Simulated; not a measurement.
Results of PBE-D4 (PAW) for LaBr3 (P6₃/m, No. 176).

Run with plane-wave cutoff 500 eV, scalar-relativistic PAW data made under PBE.

Computed at the level's own relaxed cell.

Question: Give the computed equilibrium volume per atom, lattice parameter a and c axis length.

Answer: 
* **equilibrium volume per atom**: 30.77 Å³/atom
* **lattice parameter a**: 7.949 Å
* **c axis length**: 4.498 Å

Spin–orbit coupling is not included.

Static lattice: no zero-point or thermal effects.
